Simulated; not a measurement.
Base system: BP in the zinc blende structure (space group F-43m, No. 216; a = 4.548 Å). Axes: x, y, z lie along the cube axes.

All numbers come from an electronic-structure code, PBE, PAW, cutoff 420 eV, scalar-relativistic without spin-orbit coupling.

Base values:

| Property | Value |
|---|---|
| Band gap | 1.25 eV |
| Smallest direct gap | 3.39 eV |
| Valence-band top at Γ | 0.00, 0.00, 0.00 eV |
| Shortest interatomic distance | 1.969 Å |

One thing is altered: tensile biaxial strain of 2.00 % in the plane normal to [001], as in epitaxy on a mismatched substrate; the out-of-plane cell vector and the atoms relax.

Problem. How does this affect the band gap, in-plane stress, smallest direct gap, valence-band top at Γ and shortest interatomic distance?

Solution. The band gap drops by 0.37 eV, from 1.25 eV to 0.88 eV; the mean in-plane stress (compression positive) comes out as -7.1 GPa; the smallest direct gap drops by 0.32 eV, from 3.39 eV to 3.07 eV; the valence-band top at Γ (three highest levels, from the VBM) changes from 0.00, 0.00, 0.00 eV to 0.00, -0.26, -0.26 eV; the shortest interatomic distance rises by 0.021 Å to 1.990 Å.

Whether these cells are dynamically stable was not tested.
